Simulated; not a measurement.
System: O vacancy in cubic BaZrO3 (neutral cell). Level of theory: PBE, PAW (plane waves to 420 eV).

60-site cell at the relaxed PBE lattice, the Γ point alone, smearing 0.01 eV, spin-restricted, no finite-size correction. No zero-point or tunnelling terms. Spin-orbit coupling is left out. The defect may set off distortions of the whole cell, such as tilts of the octahedra. The charge state is imposed; whether it is stable for some Fermi level was not computed. Forms of the defect that were not tried may lie lower.

Barriers: single points on a 2×2×2 k-point mesh shifted by half a step at the bands' geometries (they differ from the bands' own by up to 0.14 eV, and are uncertain by about as much).

The step: one O atom jumps into the vacancy from a nearby O site; the atom moves 3.08 Å along (0.51, 0.52, 0.00) of the unit cell; the moving atom starts with neighbours Ba at 2.71; Zr at 2.10, Zr at 2.15 Å and ends with Zr at 2.08, Zr at 2.19 Å.

Problem. What is the computed migration barrier of this step (PBE, PAW)?

Solution. 1.61 eV, the same both ways. At the saddle the moving atom has neighbours Ba at 2.43; Zr at 1.91 Å. The check of the saddle point's order was inconclusive.
